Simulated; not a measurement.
The reference is PbS in the rock salt structure (space group Fm-3m, No. 225).

```xyz
2
Lattice="0.0000 2.9874 2.9874 2.9874 0.0000 2.9874 2.9874 2.9874 0.0000" Properties=species:S:1:pos:R:3 pbc="T T T"
Pb     0.0000     0.0000     0.0000
S      2.9874     2.9874     2.9874
```

Cartesian axes are those of the cell as printed.

Calculations: r2SCAN (PAW, no spin-orbit coupling).

For the base:

The valley order is L along ⟨111⟩ 0.69 eV; a point along ⟨110⟩, about 0.6 Å⁻¹ from Γ 1.58 eV.

One thing is altered: biaxial strain +0.42 %, plane normal [111], relaxed out of plane (Cartesian); in-plane vectors clamped, the third vector and the atoms free.

Question: What happens to the valley order and hole mass?

Answer: The valley order (the lowest conduction-band minima on the path, energy above the VBM, named in the base's zone) goes from L along ⟨111⟩ 0.69 eV; a point along ⟨110⟩, about 0.6 Å⁻¹ from Γ 1.58 eV to L along [111] 0.65 eV; L along [1-11] 0.71 eV; a point along [01-1], about 0.6 Å⁻¹ from Γ 1.61 eV; the hole mass stays at 0.23 mₑ along k, 0.13 mₑ across, as in the base (at L; under strain the VBM is at the L points oblique to the plane normal, not at L along [111]).

With Pb present, leaving out spin-orbit coupling can change the band edges. The levels and masses belong to the bands next to the band gap. Masses are band curvatures over ±0.01 Å⁻¹ around the edge. Along k means along the line from Γ to the band edge. No phonon test of stability was made.
